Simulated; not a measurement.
## Ta on the N site (Ta_N) (metastable TaN (P-6m2) host)

Method: PBE, PAW (plane waves to 420 eV). Set-up: 96-site cell; 4×4×3 shifted k-points; start: the N site; no spin–orbit coupling; finite-size errors of tenths of an eV; the relaxation kept only the mm2 symmetry that the N site has in this orthorhombic cell, which lets the Ta atom move off the site; flagged in the runs: a host that isn't quite at rest in this cell.

Neighbours after relaxation, in Å: of the Ta atom: N 2.31, N 2.31, Ta 2.35, Ta 2.35, Ta 2.35, Ta 2.35.

Formation energies E_f are those of the neutral cell. Chemical conditions: N-rich (Δμ(N) = -0.76 eV, Δμ(Ta) = -1.51 eV, bounded by Ta3N5 (Cmcm); only phases computed here count, gases as isolated molecules at 0 K); Ta-rich (Δμ(N) = -1.79 eV, Δμ(Ta) = -0.47 eV, bounded by Ta2N (P-31m); only phases computed here count, gases as isolated molecules at 0 K). Reference phases: N: N2 molecule in a box, Ta: bcc Ta.

| charge | moment (μB) | largest move off a lattice site (Å) | E_f, N-rich (eV) | E_f, Ta-rich (eV) |
|---|---|---|---|---|
| 0 | not spin-polarised | 0.83 | 13.91 | 11.84 |

Flagged in the runs: a host that isn't quite at rest in this cell.

All states together cost roughly 2.4 core-hours.
